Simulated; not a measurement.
The reference is Be in the hcp (Mg type) structure (space group P6_3/mmc, No. 194; a = 2.2631 Å, c = 3.5631 Å).

The other end (x = 1) is Li in the hcp (Mg type) structure (space group P6_3/mmc, No. 194; a model cell): 20.98 Å³/atom, gap zero; this end may not be an ambient phase.

Method: r2SCAN, no spin-orbit coupling, earlier PAW set.

For the base:

* **Shortest interatomic distance**: 2.209 Å

Perturbation: a fraction x = 0.375 of the Be sites is given to Li, ordered in a cell of 8 atoms (starting symmetry Amm2) and fully relaxed.

Starting cell:

```yaml
crystal:
  lattice:
    - [0.00000, 0.00000, -4.18527]
    - [-2.65831, -4.60433, 0.00000]
    - [-2.65831, 4.60433, 0.00000]
  atoms:
    - { symbol: Li, position: [0.25000, 0.83333, 0.16667] }
    - { symbol: Be, position: [0.25000, 0.83333, 0.66667] }
    - { symbol: Li, position: [0.25000, 0.33333, 0.66667] }
    - { symbol: Be, position: [0.25000, 0.33333, 0.16667] }
    - { symbol: Be, position: [0.75000, 0.66667, 0.83333] }
    - { symbol: Li, position: [0.75000, 0.66667, 0.33333] }
    - { symbol: Be, position: [0.75000, 0.16667, 0.33333] }
    - { symbol: Be, position: [0.75000, 0.16667, 0.83333] }
```

Task: How does this affect the mixing energy and shortest interatomic distance?

Result: The mixing energy is +0.26 eV/atom (to 0.01 eV only: unlike meshes or grids); the shortest interatomic distance increases by 0.017 Å, from 2.209 Å to 2.226 Å.

These are small ordered cells, not random alloys; other orderings at the same x differ. No phonon test of stability was made. This is not the structure that Li has at room temperature and ambient pressure.
